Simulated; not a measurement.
Starting structure for CH3 on the 1x1 (111) surface of fcc Rh, one in a 2x2 cell, started at the site 'hollow Rh-Rh-Rh over Rh at depth 4.4 Å'.

```yaml
crystal:
  lattice:
    - [5.41644, 0.00000, 0.00000]
    - [-2.70822, 4.69077, 0.00000]
    - [0.00000, 0.00000, 26.00000]
  atoms:
    - { symbol: Rh, position: [0.16667, 0.33333, 0.37435] }
    - { symbol: Rh, position: [0.16667, 0.83333, 0.37435] }
    - { symbol: Rh, position: [0.66667, 0.33333, 0.37435] }
    - { symbol: Rh, position: [0.66667, 0.83333, 0.37435] }
    - { symbol: Rh, position: [0.33333, 0.16667, 0.45810] }
    - { symbol: Rh, position: [0.33333, 0.66667, 0.45810] }
    - { symbol: Rh, position: [0.83333, 0.16667, 0.45810] }
    - { symbol: Rh, position: [0.83333, 0.66667, 0.45810] }
    - { symbol: Rh, position: [0.00000, 0.00000, 0.54190] }
    - { symbol: Rh, position: [0.00000, 0.50000, 0.54190] }
    - { symbol: Rh, position: [0.50000, 0.00000, 0.54190] }
    - { symbol: Rh, position: [0.50000, 0.50000, 0.54190] }
    - { symbol: Rh, position: [0.16667, 0.33333, 0.62565] }
    - { symbol: Rh, position: [0.16667, 0.83333, 0.62565] }
    - { symbol: Rh, position: [0.66667, 0.33333, 0.62565] }
    - { symbol: Rh, position: [0.66667, 0.83333, 0.62565] }
    - { symbol: C, position: [0.33333, 0.16667, 0.68642] }
    - { symbol: H, position: [0.52350, 0.16667, 0.70065] }
    - { symbol: H, position: [0.33333, 0.35683, 0.70065] }
    - { symbol: H, position: [0.14317, 0.97651, 0.70065] }
```

Computed with PBE (plane waves to 420 eV, PAW).

Model: 20-atom slab, 6.5 Å thick at the start under the adsorbate (thin: gaps and levels are the slab's own), 6x6x1 mesh, Fermi-Dirac 0.1 eV, dipole correction, 8 atoms held, the rest relaxed; start symmetry kept, larger cells not searched; no spin, no spin-orbit, no U, no dispersion correction. Held atoms (counted from 1): 1, 2, 3, 4, 5, 6, 7, 8.

Question: Which atoms move most when this structure relaxes, how far, and what energy is gained?

Answer: the energy falls by 0.36 eV. At the end it is bonded to 3 Rh. In PBE it is, or lies within 0.03 eV of, the lowest of the starts that converged. Moves over a fifth of the largest (Å, atoms counted from 1):

```csv
atom,Δx,Δy,Δz
H18,-0.13,0.52,0.16
H19,-0.38,-0.37,0.16
H20,0.51,-0.14,0.16
```

Path of the relaxation:

| step | E − E_final (eV) | largest force component (eV/Å) |
|---|---|---|
| 1 | 0.359 | 0.620 |
| 2 | 0.129 | 0.229 |
| 3 | 0.050 | 0.502 |
| 4 | 0.002 | 0.154 |
| 5 | 0.000 | 0.032 |
| 6 | 0.000 | 0.004 |
